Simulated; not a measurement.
A 65-atom cell of H interstitial started on P in zinc-blende BP, charge 0, off equilibrium (a step of a relaxation). Method: PBE, PAW (plane waves to 420 eV). 2×2×2 shifted k-points, spin-polarised from a moment of 1 μB. The relaxation began from the geometry relaxed at the charge before, with small random moves. Other starts of this defect can end lower.

```
65
Lattice="9.097 0.000 0.000 0.000 0.000 -9.097 0.000 9.097 0.000" Properties=species:S:1:pos:R:3 pbc="T T T"
B     -0.020    -0.040    -0.018
B     -0.019     2.200    -2.347
B      2.358     2.220    -0.021
B      2.321    -0.045    -2.283
P      1.319     3.174    -1.312
P      1.157     1.083    -3.411
P      3.438     1.099    -1.124
P      3.429     3.371    -3.418
B     -0.158     4.708     0.141
B      0.007     6.811    -2.274
B      2.278     6.810    -0.005
B      2.330     4.563    -2.279
P      1.167     7.920    -1.153
P      1.133     5.668    -3.412
P      3.425     5.674    -1.127
P      3.419     7.930    -3.421
B      0.003    -0.029    -4.558
B      0.021     2.250    -6.793
B      2.283     2.249    -4.564
B      2.276    -0.021    -6.825
P      1.123     3.422    -5.674
P      1.122     1.100    -7.995
P      3.420     1.115    -5.686
P      3.387     3.394    -7.953
B     -0.003     4.530    -4.549
B     -0.011     6.816    -6.806
B      2.274     6.801    -4.555
B      2.294     4.547    -6.835
P      1.142     7.947    -5.685
P      1.150     5.663    -7.916
P      3.413     5.660    -5.688
P      3.417     7.939    -7.956
B      4.564    -0.031     0.002
B      4.566     2.252    -2.277
B      6.828     2.300    -0.002
B      6.830    -0.013    -2.264
P      5.696     3.383    -1.169
P      5.700     1.110    -3.416
P      7.963     1.129    -1.164
P      7.998     3.402    -3.396
B      4.552     4.530     0.008
B      4.553     6.805    -2.273
B      6.808     6.826     0.014
B      6.794     4.520    -2.284
P      5.692     7.940    -1.136
P      5.688     5.659    -3.407
P      7.941     5.732    -1.138
P      7.956     7.945    -3.407
B      4.556    -0.021    -4.543
B      4.549     2.251    -6.827
B      6.829     2.251    -4.552
B      6.820    -0.019    -6.821
P      5.672     3.386    -5.669
P      5.689     1.121    -7.959
P      7.962     1.122    -5.689
P      7.885     3.384    -7.856
B      4.543     4.530    -4.538
B      4.540     6.810    -6.812
B      6.820     6.812    -4.534
B      6.785     4.547    -6.776
P      5.687     7.941    -5.688
P      5.678     5.679    -7.952
P      7.951     5.677    -5.669
P      7.965     7.946    -7.954
H      0.269     3.624    -0.300
```

Q: Which atoms (counted from 1) feel the largest forces, and how much energy is released by the end of this relaxation?

A: 
| atom | Fx | Fy | Fz | size (eV/Å) |
|---|---|---|---|---|
| P5 | 1.11 | 0.02 | -1.35 | 1.75 |
| B9 | -0.70 | -0.22 | 1.13 | 1.35 |
| P40 | -0.94 | -0.06 | -0.49 | 1.06 |
| B3 | -0.90 | -0.30 | 0.46 | 1.06 |
| P56 | 0.36 | 0.79 | -0.52 | 1.01 |
Relaxation lowers the energy by 0.58 eV.
